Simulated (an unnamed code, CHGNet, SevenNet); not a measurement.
**GaAsO₄ (P3₁21, No. 152): properties by level of theory**

| level (code) | lattice parameter a (Å) | lattice parameter c (Å) |
|---|---|---|
| CHGNet 0.3.0 (CHGNet) | 5.061 | 11.662 |
| SevenNet-0 (SevenNet) | 5.108 | 11.634 |
| r²SCAN (unnamed code) | 5.000 | 11.438 |
| HSE06 (unnamed code) | 5.087 | 11.496 |

Caveats: the relaxation could not lower the start's symmetry, so the cell can be a saddle point above a distorted one (CHGNet 0.3.0, SevenNet-0, r²SCAN, HSE06). The unnamed code's density-functional and Hartree–Fock values are scalar-relativistic unless marked +SOC, with PAW data made under PBE.

The unnamed code is a program for electronic structure.
